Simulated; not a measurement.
Here is the system:

End structure of the (111) surface of silicon, Ge on one of 1 atoms of the third shell, no caps (bottom of the slab: built like the top, H on every dangling bond, free):

```yaml
crystal:
  lattice:
    - [3.86787, 0.00000, 0.00000]
    - [-1.93394, 3.34968, 0.00000]
    - [0.00000, 0.00000, 28.00000]
  atoms:
    - { symbol: Si, position: [0.00000, 0.00000, 0.34435] }
    - { symbol: Si, position: [0.33333, 0.66667, 0.37150] }
    - { symbol: Si, position: [0.33333, 0.66667, 0.45600] }
    - { symbol: Si, position: [0.66667, 0.33333, 0.48413] }
    - { symbol: Si, position: [0.66667, 0.33333, 0.56873] }
    - { symbol: Ge, position: [0.00000, 0.00000, 0.59870] }
    - { symbol: Si, position: [0.00000, 0.00000, 0.68637] }
    - { symbol: Si, position: [0.33333, 0.66667, 0.71141] }
    - { symbol: H, position: [0.00000, 0.00000, 0.29060] }
```

Model: 9-atom slab, 11.7 Å thick at the start with caps and adatoms (thin: gaps and levels are the slab's own), 9x9x1 mesh, Fermi-Dirac 0.025 eV, dipole correction, 2 atoms held, the rest relaxed; symmetry of the start imposed; spin-polarised, ending with about 1.0 μB a cell; orders that need a larger cell were not tried, no spin-orbit, no U. In PBE it lies 0.16 eV a 1x1 cell over the lowest computed structure of the same composition (Ge on all surface atoms, no caps).

**Question.** What gap of the slab on its k-mesh does PBE give?

**Answer.** 0.22 eV

**Question.** Estimate the highest filled level below the top vacuum level that PBE returns for this input.

**Answer.** 4.65 eV
